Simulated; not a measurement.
MoP (0 0 1) on wurtzite AlN (0 0 1) (film strained to the substrate, started from cuts of the bulks and a machine-learned relaxation; slabs Al6N6 and Mo3P3, which can lie off the formulas)

A periodic stack without vacuum, MoP (0 0 1) on wurtzite AlN (0 0 1) (film strained to the substrate, started from cuts of the bulks and a machine-learned relaxation; slabs Al6N6 and Mo3P3, which can lie off the formulas): substrate slab Al6N6, film Mo3P3, surface cells [[0, 1], [-1, 0]] and [[0, -1], [1, 0]], film strained by -3.5 and -3.5 %, outermost planes Al/N and P/Mo as cut, which need not be the usual terminations and can put a slab off its formula.

The start was prepared with a machine-learned potential, and the result is one local minimum, with the in-plane cell held and each force component under 0.04 eV/Å; the film can end far from its bulk form.

Level of theory: PBE (plane waves to 420 eV, PAW). Spin–orbit coupling is left out; the runs are not spin-polarised; PBE gaps are too small against experiment. Its k-point mesh 11×11×1, Fermi–Dirac width 0.05 eV.

- interface area: 8.5 Å²
- period: 25.97 Å
- heights between the nearest atoms of the two slabs at the two interfaces: 1.08 and 1.99 Å
- Al–Mo contacts across the interfaces within 1.22 times the sum of covalent radii: 3, mean 2.69 Å
- N–P contacts across the interfaces within 1.22 times the sum of covalent radii: 2, mean 1.91 Å

```yaml
crystal:
  lattice:
    - [3.13134, 0.00077, -0.07122]
    - [1.56452, 2.71045, -0.11075]
    - [-1.80246, -0.96303, 26.05372]
  atoms:
    - { symbol: Al, position: [0.27515, 0.15776, 0.03789] }
    - { symbol: Al, position: [0.65189, 0.55150, 0.13460] }
    - { symbol: N, position: [0.30816, 0.20396, 0.11151] }
    - { symbol: N, position: [0.68466, 0.59721, 0.20789] }
    - { symbol: Al, position: [0.36201, 0.27867, 0.23148] }
    - { symbol: Al, position: [0.73888, 0.67233, 0.32833] }
    - { symbol: N, position: [0.39492, 0.32445, 0.30474] }
    - { symbol: N, position: [0.77187, 0.71798, 0.40159] }
    - { symbol: Al, position: [0.44929, 0.39943, 0.42520] }
    - { symbol: Al, position: [0.82692, 0.78958, 0.52169] }
    - { symbol: N, position: [0.48292, 0.44364, 0.49848] }
    - { symbol: N, position: [0.86804, 0.79681, 0.59420] }
    - { symbol: Mo, position: [0.44611, 0.29505, 0.70867] }
    - { symbol: P, position: [0.30961, 0.78216, 0.63566] }
    - { symbol: Mo, position: [0.51888, 0.36429, 0.83543] }
    - { symbol: P, position: [0.82504, 0.66010, 0.77141] }
    - { symbol: Mo, position: [0.57481, 0.44341, 0.96132] }
    - { symbol: P, position: [0.88095, 0.73922, 0.90030] }
```
